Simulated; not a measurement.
Start from Ti$_{2}$N in the anti-rutile structure (space group P4_2/mnm, No. 136).

```yaml
crystal:
  lattice:
    - [4.90217, 0.00000, 0.00000]
    - [0.00000, 4.90217, 0.00000]
    - [0.00000, 0.00000, 3.00343]
  atoms:
    - { symbol: Ti, position: [0.79696, 0.20304, 0.50000] }
    - { symbol: Ti, position: [0.20304, 0.79696, 0.50000] }
    - { symbol: Ti, position: [0.29696, 0.29696, 0.00000] }
    - { symbol: Ti, position: [0.70304, 0.70304, 0.00000] }
    - { symbol: N, position: [0.50000, 0.50000, 0.50000] }
    - { symbol: N, position: [0.00000, 0.00000, 0.00000] }
```

Calculations: unnamed code, PBEsol, PAW, cutoff 420 eV, no SOC.

Base values:

| Property | Value |
|---|---|
| c/a ratio | 0.613 |
| Density | 5.05 g/cm³ |

Modification: a hydrostatic pressure of 3 GPa.

Question: Estimate the effect on the c/a ratio.

Answer: The c/a ratio remains 0.613.

Question: What happens to the density?

Answer: The density rises by 0.07 g/cm³ (5.05 g/cm³ → 5.12 g/cm³).

Load acts through the strain it causes; cell and atoms are relaxed under it. Stability against distortions was not tested. The final runs are not spin-polarised.
